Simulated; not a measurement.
Response to strain in MgO

Consider MgO in the rock salt structure (space group Fm-3m, No. 225; a = 4.254 Å). Axes: x, y, z lie along the cube axes.

Strains are applied to the cell and any free atomic positions relax; under biaxial strain the out-of-plane vector relaxes too.

Method: PBE, PAW, 420 eV (no SOC), earlier PAW set.

Candidates:
(a) tensor shear ε_xz = +1.38 %
(b) isotropic strain −3.52 %
(c) strain tensor (xx, yy, zz, yz, xz, xy) = (+1.92, −0.53, −0.61, −0.69, +0.42, +1.27) %
(d) biaxial strain −1.33 %, plane normal [001], relaxed out of plane
(e) biaxial strain +1.16 %, plane normal [110], relaxed out of plane

Base values:

Band gap: 4.46 eV

**Question.** Order them by band gap, highest first.

**Answer.** (b) isotropic strain −3.52 % (5.54 eV), (d) biaxial strain −1.33 %, plane normal [001], relaxed out of plane (4.59 eV), (a) tensor shear ε_xz = +1.38 % (4.35 eV), (c) strain tensor (xx, yy, zz, yz, xz, xy) = (+1.92, −0.53, −0.61, −0.69, +0.42, +1.27) % (4.26 eV), (e) biaxial strain +1.16 %, plane normal [110], relaxed out of plane (4.23 eV)

A biaxial case was relaxed in a doubled cell and then solved in the primitive one. Stability against distortions was not tested.
